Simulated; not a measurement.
# Point defect Al on the Nb site in ferroelectric LiNbO3

These are PBE, PAW (plane waves to 420 eV) values and carry that method's errors. A supercell of 120 sites (2×2×1 repeats of a cell of 30 atoms) was used; the energies come from a 2×2×2 Γ-centred sampling of its zone. Site at the start: the Nb site. Energies of charged states are corrected for periodic images (point charge plus alignment at distant sites). Dielectric constants: PBE linear response of the host. Host gap at this level: 3.53 eV. Finite-size and sampling errors can reach tenths of an eV here. Levels are measured in PBE's own, too narrow, gap. Spin–orbit coupling is left out. Each state is the lowest found from its start.

Charges with a result: +1, 0, −1, −2. Others weren't obtained, and one of them could lie lower, also by skipping a charge.

```csv
charge,moment (μB),point group,largest move off a lattice site (Å),image correction with alignment (eV),above the lowest spin state (eV)
+1,3.0,C3,0.38,-0.15,0.00
0,2.0,C3,0.22,0.00,0.00
0†,not spin-polarised,–,0.14,0.00,0.36
−1,1.0,C1,0.15,0.19,0.00
−2,not spin-polarised,C3,0.15,0.41,0.00
```

† A state of higher energy that isn't settled.

Point groups are those of the whole cell at tolerances of 0.03 and 0.1 Å ("near" where only the looser one holds); none is given for unsettled states.

Starting moments that weren't kept: charge +1 began with 1 μB and ended with 3.0.

Transition levels above the valence-band maximum: ε(+1/0) = 0.21 eV; ε(0/−1) = 0.40 eV; ε(−1/−2) = 0.38 eV. On the lower envelope of the bound states, inside the gap: (+1/0) at 0.21 eV; (0/−2) at 0.39 eV. ε(0/−1) and ε(−1/−2) lie too close together, against the errors named above, to settle whether charge −1 is ever the stable one.

Flagged in the runs: a host whose relaxation on this sampling wasn't shown to rest, a strain field that reaches the edge of the cell.

All states together cost very roughly 18 core-hours.
